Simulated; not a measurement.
Consider the energy of one form of GaN over another. The value is E(A) − E(B), in meV per atom.

A: GaN (wurtzite, P6₃mc), 4 atoms in the cell, strained: lattice held at the given values, k-point mesh 11×11×6 on the run's own vectors.
```
CELL_PARAMETERS angstrom
      3.18693     0.00000     0.00000
     -1.59347     2.75996     0.00000
      0.00000     0.00000     5.20424
ATOMIC_POSITIONS crystal
  N  0.00000 0.00000 0.00061
  Ga 0.33333 0.66667 0.12439
  N  0.33333 0.66667 0.50061
  Ga 0.00000 0.00000 0.62439
```

B: GaN (zinc blende, F-43m), 6 atoms in the cell, strained: lattice held at the given values, k-point mesh 11×11×4 on the run's own vectors.
```xyz
6
Lattice="3.1869 0.0000 0.0000 -1.5935 2.7600 0.0000 0.0000 0.0000 7.8064" Properties=species:S:1:pos:R:3 pbc="T T T"
N      0.0000     0.0000     0.0000
Ga     0.0000     1.8400     0.6505
N      0.0000     1.8400     2.6021
Ga     1.5935     0.9200     3.2526
N      1.5935     0.9200     5.2042
Ga     0.0000     0.0000     5.8548
```

Plane-wave PAW calculations with the program, its PAW set soft_1, cutoff 420 eV, 500 eV for r2SCAN. The structures are at rest with PBE, within the held lattices; other levels are single points on them. HSE06 runs on coarser k-point meshes, mended by the PBE difference between the two meshes. Neutral cells; Fermi-Dirac smearing of at most 0.05 eV in the solids, energies taken to zero width. The lattices are those relaxed with PBE or held as stated, so at other levels the solids can be strained, which adds to the spread. A dispersion term (D3(BJ), or D4 for r2SCAN) was computed beside these levels and is taken off wherever the name lacks it. Static lattices, no vibrational contributions. Cells are local rest points, mostly with their start's symmetry.

Q: What is the computed value (PBE)?

A: -5 meV/atom for A less B, so GaN (wurtzite, P6₃mc) (A) lies lower.

Q: How does the value move with the functional?

A: 
```csv
Level,value (meV/atom),less PBE
r2SCAN,-7,-2
HSE06,-9,-4
```

The levels span 4 meV/atom, from HSE06 (-9) to PBE (-5).
